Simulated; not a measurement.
Start from TlBr in the CsCl type structure (space group Pm-3m, No. 221).

```yaml
crystal:
  lattice:
    - [3.91452, 0.00000, 0.00000]
    - [0.00000, 3.91452, 0.00000]
    - [0.00000, 0.00000, 3.91452]
  atoms:
    - { symbol: Tl, position: [0.00000, 0.00000, 0.00000] }
    - { symbol: Br, position: [0.50000, 0.50000, 0.50000] }
```

Cartesian axes are those of the cell as printed.

Computed with PBEsol, PAW, 420 eV (no spin-orbit coupling), earlier PAW set.

Before the change:

* **Band gap**: 1.59 eV

Modification: a free-standing slab of 6 layers (12 atoms, 2 a layer) is cut normal to [110], with 15 Å of vacuum and the in-plane cell held at bulk.

Problem. How does this affect the excess energy per area of both faces?

Solution. The excess energy per area of both faces (slab less bulk energy over the cell's area: twice a surface energy) is 0.31 J/m².

Problem. How does this affect the band gap?

Solution. The band gap goes up by 0.26 eV, from 1.59 eV to 1.85 eV.

The excess energy carries the mismatch between the slab's and the bulk's meshes. With Tl present, leaving out spin-orbit coupling can change the band edges. No phonon test of stability was made.
